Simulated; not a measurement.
Base system: Hf in the hcp (Mg type) structure (space group P6_3/mmc, No. 194; a = 3.2041 Å, c = 5.0689 Å). Axes: x lies along a and z along c of the hexagonal cell.

All numbers come from PBE, no spin-orbit coupling, earlier PAW set.

Before the change:

- Shortest interatomic distance: 5.930 bohr
- Band gap: zero

The change: a free-standing slab of 7 layers (7 atoms, 1 a layer) is cut normal to the z axis, with 15 Å of vacuum and the in-plane cell held at bulk.

Predict the new excess energy per area of both faces, shortest interatomic distance, change of the spacing d12 from its bulk value of 2.534 Å, change of the spacing d23 from its bulk value of 2.534 Å and band gap.

The excess energy per area of both faces (slab less bulk energy over the cell's area: twice a surface energy) is 3.5 J/m² (uncertain by up to 0.1 J/m²); the shortest interatomic distance drops by 0.245 bohr to 5.685 bohr; the change of the spacing d12 from its bulk value of 2.534 Å is -6.4 %; the change of the spacing d23 from its bulk value of 2.534 Å comes out as +3.0 %; the band gap remains zero.

Slab and bulk use different k-meshes, which limits the precision of the excess energy. No phonon test of stability was made. The final runs are not spin-polarised.
